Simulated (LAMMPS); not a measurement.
Size effects in liquid Si at 1860 K and zero pressure.

Level of theory: classical MD, pair style tersoff/mod/c, file Si.tersoff.modc; code LAMMPS.

| atoms | volume | first peak of g(r) | D(Si) | viscosity | rough cost (core-seconds per simulated ps) |
|---|---|---|---|---|---|
| 64 | 19.69 ± 0.07 Å³/atom | 2.38 Å, height 3.1 | (1.46 ± 0.10) × 10^-5 cm²/s | - | 0.5 |
| 216 | 19.62 ± 0.02 Å³/atom | 2.38 Å, height 3.3 | (1.60 ± 0.06) × 10^-5 cm²/s | 7.6 ± 0.5 mPa s | 1.6 |
| 1728 | 19.57 ± 0.02 Å³/atom | 2.39 Å, height 3.1 | (2.01 ± 0.04) × 10^-5 cm²/s | 7 ± 1 mPa s | 6 |

Periodic images slow diffusion in small cells, by a term that falls as 1/L. Costs are rough, and the 1728-atom run was on a different processor from the other two, so its cost doesn't show how cost grows with size.

Errors of D are the spread over four groups of atoms in one short run; a floor of about 5 %, a picked value, is safer.

Errors shown are sampling errors alone.
